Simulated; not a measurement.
Evanescent states of Al₂O₃ (R-3c, corundum, 10 atoms a cell, 8.7 Å³ an atom, -7 GPa at this level) along the normal of (110)

The numbers are results of r2SCAN (plane waves, PAW), not measurements.

The gap is the functional's own, uncorrected, and κ follows it; spin-orbit coupling is left out.

Energies count from the valence-band top; κ is the least over a 6×4 mesh across the current.

| E (eV) | κ (1/Å) | where |
|---|---|---|
| 0.15 | 0.149 | Γ |
| 0.47 | 0.224 | Γ |
| 0.78 | 0.272 | Γ |
| 1.08 | 0.306 | Γ |
| 1.40 | 0.333 | Γ |
| 1.71 | [?] | Γ |
| 2.02 | [?] | Γ |
| 2.33 | [?] | Γ |
| 2.63 | [?] | Γ |
| 2.94 | [?] | Γ |
| 3.25 | [?] | Γ |
| 3.56 | [?] | Γ |
| 3.88 | [?] | Γ |
| 4.18 | [?] | Γ |
| 4.50 | [?] | Γ |
| 4.80 | [?] | Γ |
| 5.12 | [?] | Γ |
| 5.42 | 0.318 | Γ |
| 5.74 | 0.287 | Γ |
| 6.04 | 0.248 | Γ |
| 6.36 | 0.193 | Γ |
| 6.67 | 0.098 | Γ |

**Question.** Some entries are withheld; supply them.

**Answer.** 
- 1.71, κ (1/Å): 0.353
- 2.02, κ (1/Å): 0.369
- 2.33, κ (1/Å): 0.381
- 2.63, κ (1/Å): 0.389
- 2.94, κ (1/Å): 0.394
- 3.25, κ (1/Å): 0.396
- 3.56, κ (1/Å): 0.396
- 3.88, κ (1/Å): 0.392
- 4.18, κ (1/Å): 0.385
- 4.50, κ (1/Å): 0.374
- 4.80, κ (1/Å): 0.360
- 5.12, κ (1/Å): 0.342
